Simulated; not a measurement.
Li, response to strain

Take Li in the bcc (W type) structure (space group Im-3m, No. 229; a = 3.434 Å; relaxed with 0.1 eV smearing) as the base. Axes: x, y, z lie along the cube axes.

Strains are applied to the cell and any free atomic positions relax; under biaxial strain the out-of-plane vector relaxes too.

All numbers come from Kohn–Sham DFT with the PBEsol functional, run with PAW and 420 eV plane waves, no spin-orbit coupling.

Notes on the quantities. energy relative to the base: free energy F.

| variant | shortest interatomic distance | energy relative to the base | ratio −ε⊥/ε∥ |
|---|---|---|---|
| base | 2.974 Å | 0 meV/atom | – |
| biaxial strain −2.50 %, plane normal [001], relaxed out of plane | 2.977 Å | +0.1 meV/atom | 2.04 |
| biaxial strain −2.00 %, plane normal [001], relaxed out of plane | 2.975 Å | +0.1 meV/atom | 2.00 |
| biaxial strain −1.50 %, plane normal [001], relaxed out of plane | 2.974 Å | +0.1 meV/atom | 1.96 |
| biaxial strain −0.50 %, plane normal [001], relaxed out of plane | 2.974 Å | 0.0 meV/atom | – |
| biaxial strain +0.50 %, plane normal [001], relaxed out of plane | 2.976 Å | 0.0 meV/atom | – |
| biaxial strain +1.50 %, plane normal [001], relaxed out of plane | 2.980 Å | +0.1 meV/atom | 1.66 |
| biaxial strain +2.00 %, plane normal [001], relaxed out of plane | 2.983 Å | +0.3 meV/atom | 1.61 |
| biaxial strain +2.50 %, plane normal [001], relaxed out of plane | ? | ? | ? |
| biaxial strain +3.00 %, plane normal [001], relaxed out of plane | 2.991 Å | +0.8 meV/atom | 1.51 |

Q: What belongs in the blanks?

A: 
- biaxial strain +2.50 %, plane normal [001], relaxed out of plane, shortest interatomic distance: 2.986 Å
- biaxial strain +2.50 %, plane normal [001], relaxed out of plane, energy relative to the base: +0.5 meV/atom
- biaxial strain +2.50 %, plane normal [001], relaxed out of plane, ratio −ε⊥/ε∥: 1.56

Stability against distortions was not tested.
